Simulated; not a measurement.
## Response to strain and stress in InP

The reference is InP in the zinc blende structure (space group F-43m, No. 216).

```xyz
2
Lattice="0.0000 2.9798 2.9798 2.9798 0.0000 2.9798 2.9798 2.9798 0.0000" Properties=species:S:1:pos:R:3 pbc="T T T"
P      4.4696     4.4696     4.4696
In     0.0000     0.0000     0.0000
```

Cartesian axes are those of the cell as printed.

Atoms relax in every strained cell; under biaxial strain the out-of-plane vector relaxes, under stress the whole cell.

All numbers come from plane-wave PAW DFT at the PBE level (unnamed code 420 eV), no spin-orbit coupling.

**Question.** Which space group does the crystal have under each of these strains?
A) biaxial strain −1.70 %, plane normal [111]
B) isotropic strain +0.69 %
C) tensor shear ε_xy = −1.59 %
D) tensor shear ε_xz = +1.42 %
E) biaxial strain −1.22 %, plane normal [001]

**Answer.** isotropic strain +0.69 %: F-43m (No. 216); biaxial strain −1.70 %, plane normal [111]: R3m (No. 160); tensor shear ε_xz = +1.42 %: Imm2 (No. 44); biaxial strain −1.22 %, plane normal [001]: I-4m2 (No. 119); tensor shear ε_xy = −1.59 %: Imm2 (No. 44)

No symmetry-breaking start was tried, so stability is untested.
